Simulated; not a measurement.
Model: beta-cristobalite SiO2(111) with single silanols, 2x2 cell, lowest Si atoms H-capped and held; cell 10.3 x 10.3 Å at 60°; in-plane lattice constant set by hand; about 7 Å thick over the host's atoms, 24 atoms held. Computed with PBE-D3(BJ) (plane waves to 420 eV, PAW). Sampling: 1x1x1 k points. The slab states were run without spin polarisation. No spin-orbit coupling. A thicker slab, a larger cell or a denser mesh can move such energies by a tenth of an eV or more. No zero-point or entropy terms are included. Each state was relaxed from one prepared geometry.

End state of this step: the surface fragment of TMI exchanges a second ligand with a neighbouring O-H group. Atoms near the product:

| atom | x (Å) | y (Å) | z (Å) |
|---|---|---|---|
| Si(0) | -0.104 | -0.254 | 7.653 |
| Si(1) | 2.331 | 1.554 | 6.618 |
| Si(4) | 2.006 | 4.560 | 7.618 |
| Si(12) | -3.131 | 4.505 | 7.709 |
| O(17) | 1.241 | 0.642 | 7.393 |
| O(18) | -1.384 | 0.756 | 7.448 |
| O(19) | 2.010 | 3.140 | 6.802 |
| O(28) | 0.513 | 5.235 | 7.550 |
| O(36) | -2.921 | 2.920 | 7.337 |
| O(48) | 0.068 | -0.966 | 9.105 |
| H(49) | -0.930 | 3.458 | 10.085 |
| O(50) | -2.921 | 4.948 | 9.265 |
| O(52) | 2.404 | 4.337 | 9.194 |
| H(53) | 1.704 | 3.939 | 9.735 |
| In(a0) | 1.550 | -2.154 | 9.906 |
| C(a5) | -0.275 | 2.631 | 10.378 |
| H(a6) | -0.881 | 1.786 | 10.722 |
| H(a7) | 0.387 | 2.944 | 11.198 |
| H(a8) | 0.314 | 2.293 | 9.517 |
| C(a9) | 2.237 | -1.530 | 11.844 |
| H(a10) | 1.984 | -0.474 | 11.977 |
| H(a11) | 1.745 | -2.138 | 12.610 |
| H(a12) | 3.319 | -1.683 | 11.880 |

### Question
What energy does it take to move CH4 into the gas, one a cell, with the surface relaxed behind it, and what are its closest contacts before it leaves?

### Answer
0.23 eV. Its closest contacts to the rest of the cell: H(a8)...H(53) 2.17 Å, H(a7)...H(53) 2.21 Å, C(a5)...H(53) 2.46 Å.

Here TMI is trimethylindium. The cristobalite slab is an idealised model of a hydroxylated silica surface, not a relaxed bulk phase.
